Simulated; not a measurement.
Periodic model of Si(100)-2x1:H with two bare dimers, 5 layers (cell 7.7 x 15.3 Å; k mesh 2x1x1). Geometries come from PBE-D3(BJ) (plane waves to 420 eV, PAW). The slab states were run without spin polarisation. Energies are electronic; tops by NEB or saddle search, between relaxed ends that need not be the lowest states, on an unconverged cell and mesh. The saddle order is not shown.

Consider this step: the adsorbed fragment of H2O loses a further H to the nearest free site, starting from the product of an earlier step (H2O dissociates at its O-H bond, O on Si and H on Si (intradimer)).

The other functionals are single points on the PBE-D3(BJ) start, top and end, without a dispersion term unless named (r2SCAN at 500 eV).

```csv
functional,barrier (eV),reaction energy (eV)
PBE-D3(BJ),1.60,1.02
PBE,1.56,0.97
RPBE,[?],[?]
PBEsol,1.54,1.07
LDA,1.53,1.12
r2SCAN,1.73,1.02
"PBE-D3(BJ), denser k mesh",[?],0.97
```

### Question
Fill in the missing entries.

### Answer

- RPBE, barrier (eV): 1.59
- RPBE, reaction energy (eV): 0.92
- PBE-D3(BJ), denser k mesh, barrier (eV): 1.61
